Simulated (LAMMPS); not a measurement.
Quenches at 1e+12 K/s across the composition of CdSe (zinc blende) with a share x of Cd sites Hg; each row starts from its own melt temperature.

Method: classical MD, pair style sw, file CdTeZnSeHgS0.sw, run in LAMMPS.

```json
[
 {"x": "0.25", "density": "6.08 g/cm³ (one sample)", "state": "partly crystallised"},
 {"x": "0.5", "density": "6.72 g/cm³ (one sample)", "state": "glass"},
 {"x": "0.75", "density": "7.53 g/cm³ (one sample)", "state": "partly crystallised"}
]
```

Caution: the real alloy melts over a range of temperatures, not congruently, and loses its more volatile elements when open.

Caution (rows 0.25; 0.75): the cell keeps the atom count and shape of the starting crystal, which eases freezing.
